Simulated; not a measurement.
The reference is ZnF₂ in the rutile structure (space group P4_2/mnm, No. 136; a = 4.8011 Å, c = 3.1749 Å). Axes: x, y, z lie along a, b, c of the conventional cell.

Method: PBE, spin-orbit coupling left out.

Now apply this change: tensor shear ε_xz = +1.33 % (engineering shear γ = 0.0266); the atoms relax in the strained cell.

Q: Predict the stress tensor and what it implies for the stiffness.

A: Stress of the strained cell less that of the base (GPa, compression positive):
```
   0.04    0.00   -0.84
   0.00    0.03    0.00
  -0.84    0.00    0.02
```

Then −Δσ/γ with γ = 2ε = 0.0266 gives secant stiffness values (nonlinear terms included at this strain): C55 ≈ 32 GPa.

Whether these cells are dynamically stable was not tested.
